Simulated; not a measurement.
Band offsets of BaTiO3 less SrTiO3 at a (001) junction, both in the cubic perovskite type (BaTiO3 held in this type, which need not be the stable form; untilted and non-polar, as the cell's symmetry holds it, where a distortion can lie lower) on the lattice of BaTiO3 strained by -3 %, plain interfaces, from a 4/4 superlattice relaxed at PBE. Every level ran on that geometry; hybrids on coarser meshes.

Methods: PBE (plane waves to 420 eV, PAW); r2SCAN (plane waves to 500 eV, PAW); HSE06 (plane waves to 420 eV, PAW); HSE06 with spin-orbit coupling (plane waves to 420 eV, PAW). Geometries and values that name no level are of the first. Values not marked SOC have no spin–orbit coupling; the runs are not spin-polarised; PBE gaps are too small against experiment. Its k-point mesh 6×6×1, Fermi–Dirac width 0.01 eV. HSE06 ran on meshes of its own (5×5×5, 4×4×1, 4×4×4); its edges and gaps are taken over the mesh and over extra points off it, mostly where PBE has its edges.

```csv
level,valence offset (eV),conduction offset (eV),alignment
PBE,0.00,-0.09,–
r2SCAN,0.00,-0.11,–
"HSE06 edges, PBE line-up",…,…,–
HSE06,…,…,–
HSE06+SOC,…,…,–
```

What belongs in the gaps?


- HSE06 edges, PBE line-up, valence offset (eV): -0.01
- HSE06 edges, PBE line-up, conduction offset (eV): -0.13
- HSE06, valence offset (eV): -0.02
- HSE06, conduction offset (eV): -0.14
- HSE06+SOC, valence offset (eV): -0.02
- HSE06+SOC, conduction offset (eV): -0.14

Against the last row, PBE's valence offset differs by +0.02 eV and its conduction offset by +0.05 eV (PBE less that row).
